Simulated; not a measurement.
**hcp Ti (1 0 0) on germanium (0 0 1), 2 N added to 5 surface sites at each interface (film strained to the substrate, faces as cut)**

A periodic stack without vacuum, hcp Ti (1 0 0) on germanium (0 0 1), 2 N added to 5 surface sites at each interface (film strained to the substrate, faces as cut): substrate slab Ge60, film Ti48N4, surface cells [[0, -1], [5, 1]] and [[2, 0], [3, 3]], film strained by -2.0 and +3.2 %, faces Ge/Ge and Ti/Ti as cut (like faces can put a slab off its formula).

The start was prepared with a machine-learned potential, and the result is one local minimum, with the in-plane cell held and forces under 0.04 eV/Å; the film can end far from its bulk form.

Method: PBE (plane waves to 420 eV, PAW). Scalar-relativistic, without spin–orbit coupling; the runs are not spin-polarised; PBE gaps are too small against experiment. Its k-point mesh 5×2×1, Fermi–Dirac width 0.05 eV.

- interface area = 82.9 Å²
- period = 26.66 Å
- gaps between the outermost planes at the two interfaces = -1.74 and -1.99 Å
- Ge–Ti contacts across the interfaces within 1.22 times the sum of covalent radii = 97, mean 2.78 Å

```
CELL_PARAMETERS angstrom
      5.75974     0.00012     0.05483
      8.64069    14.39969    -0.06601
      2.38096     0.50500    26.68354
ATOMIC_POSITIONS crystal
  Ge 0.10948 0.99013 0.05155
  Ge 0.64351 0.21606 0.00197
  Ge 0.49356 0.35916 0.05514
  Ge 0.60545 0.38296 0.96533
  Ge 0.84295 0.73095 0.04316
  Ge 0.40900 0.05429 0.94212
  Ge 0.10461 0.33414 0.96858
  Ge 0.15816 0.55411 0.95117
  Ge 0.67089 0.61426 0.04151
  Ge 0.16676 0.86480 0.98317
  Ge 0.54301 0.97108 0.14971
  Ge 0.72666 0.16758 0.14676
  Ge 0.92955 0.36944 0.14937
  Ge 0.13583 0.56364 0.15048
  Ge 0.30614 0.77254 0.15065
  Ge 0.60870 0.08019 0.08702
  Ge 0.91844 0.25432 0.09639
  Ge 0.02780 0.47628 0.09214
  Ge 0.24046 0.66929 0.09665
  Ge 0.47459 0.86523 0.09970
  Ge 0.97824 0.97209 0.26000
  Ge 0.18175 0.16682 0.25667
  Ge 0.39161 0.36305 0.25852
  Ge 0.58177 0.56690 0.25709
  Ge 0.77705 0.76883 0.25640
  Ge 0.10338 0.06746 0.20187
  Ge 0.31067 0.26815 0.20288
  Ge 0.51005 0.46451 0.20472
  Ge 0.70102 0.66831 0.20183
  Ge 0.90171 0.87342 0.20679
  Ge 0.42529 0.97026 0.36858
  Ge 0.63547 0.16491 0.37209
  Ge 0.85041 0.35957 0.36401
  Ge 0.03551 0.56270 0.36378
  Ge 0.22655 0.77207 0.36179
  Ge 0.55297 0.07049 0.31432
  Ge 0.76283 0.26094 0.31310
  Ge 0.96222 0.46335 0.31007
  Ge 0.15394 0.66703 0.31062
  Ge 0.36111 0.87130 0.31137
  Ge 0.85963 0.97056 0.48252
  Ge 0.10525 0.16020 0.48893
  Ge 0.28933 0.36315 0.47267
  Ge 0.48371 0.56307 0.46584
  Ge 0.72971 0.75644 0.46435
  Ge 0.01513 0.06573 0.42891
  Ge 0.19628 0.26153 0.42473
  Ge 0.42358 0.45798 0.41518
  Ge 0.59949 0.66728 0.41392
  Ge 0.81981 0.87201 0.41906
  Ge 0.44750 0.93865 0.60650
  Ge 0.54135 0.21302 0.64170
  Ge 0.80268 0.37697 0.63886
  Ge 0.87184 0.49063 0.51834
  Ge 0.22334 0.73243 0.58415
  Ge 0.53409 0.10060 0.55458
  Ge 0.60470 0.24031 0.53353
  Ge 0.70364 0.37936 0.54899
  Ge 0.04192 0.62373 0.51939
  Ge 0.31116 0.85027 0.51675
  Ti 0.32115 0.38502 0.61560
  Ti 0.99855 0.21745 0.59668
  Ti 0.36782 0.55083 0.59620
  Ti 0.80937 0.58312 0.59717
  Ti 0.70939 0.76787 0.57639
  Ti 0.96193 0.92765 0.58758
  Ti 0.88062 0.48211 0.69499
  Ti 0.37110 0.48091 0.70058
  Ti 0.87027 0.82551 0.66505
  Ti 0.34905 0.82370 0.66513
  Ti 0.99688 0.06539 0.65301
  Ti 0.48014 0.06953 0.65076
  Ti 0.13868 0.29191 0.71170
  Ti 0.63786 0.29344 0.71295
  Ti 0.90780 0.64704 0.68145
  Ti 0.40040 0.65227 0.68004
  Ti 0.38820 0.95438 0.71750
  Ti 0.87542 0.95921 0.71692
  Ti 0.63268 0.43792 0.79014
  Ti 0.13604 0.44020 0.78983
  Ti 0.63642 0.78121 0.76077
  Ti 0.13618 0.78254 0.75857
  Ti 0.61432 0.13121 0.74124
  Ti 0.12152 0.12671 0.74248
  Ti 0.89672 0.25465 0.81501
  Ti 0.39752 0.25772 0.81397
  Ti 0.65419 0.60587 0.77291
  Ti 0.14759 0.61065 0.77749
  Ti 0.15281 0.91933 0.80879
  Ti 0.65100 0.92330 0.80597
  Ti 0.37394 0.39998 0.88462
  Ti 0.91620 0.38550 0.87746
  Ti 0.40515 0.74668 0.85786
  Ti 0.89295 0.75531 0.85855
  Ti 0.39787 0.08923 0.84219
  Ti 0.90234 0.08839 0.84535
  Ti 0.95256 0.20845 0.91663
  Ti 0.46876 0.19728 0.91102
  Ti 0.41813 0.57476 0.86629
  Ti 0.90816 0.57795 0.86668
  Ti 0.88035 0.91585 0.89936
  Ti 0.38221 0.91466 0.89809
  Ti 0.72042 0.52650 0.95802
  Ti 0.24661 0.16880 0.01661
  Ti 0.15164 0.71943 0.94995
  Ti 0.65321 0.72034 0.95200
  Ti 0.59336 0.89369 0.99219
  Ti 0.91780 0.04945 0.96525
  N  0.61911 0.70303 0.63338
  N  0.11388 0.51796 0.64320
  N  0.53911 0.64220 0.91317
  N  0.76227 0.81953 0.92762
```
